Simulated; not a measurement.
1T (CdI2-type) PtTe2, treated with r²SCAN0 (PAW).

Run with plane-wave cutoff 520 eV, 9×9×6 k mesh (along the axes of the cell as run), Fermi–Dirac smearing 0.05 eV, scalar-relativistic PAW data made under PBE.

Computed at the level's own relaxed cell.

Question: Give the computed lattice parameter a and c axis length.

Answer: 
lattice parameter a: 3.955 Å
c axis length: 6.534 Å

Measured, for comparison: lattice constant a 4.026 Å, lattice parameter c 5.221 Å (temperature not stated, no zero-point or thermal correction; as tabulated in Pelayo et al. (2023), arXiv:2312.15371). Computed (rounded) less measured: lattice constant a -1.8 %, lattice parameter c +25.1 %. A static lattice is as a rule a little smaller and stiffer than an uncorrected measurement, which narrows the difference in the lattice constant a and would widen misses of the other sign.

Note: the cell comes from a level without a dispersion term, which matters for the spacing of layers, chains or molecules; the cell has widely spaced layers and the level no dispersion term, so their spacing and the moduli can rest on weak binding.

Spin–orbit coupling is not included.

The computed numbers hold no vibrational or temperature effects.

It cost about 4 core-hours (a rough figure) of CPU time.

The program is an electronic-structure code.
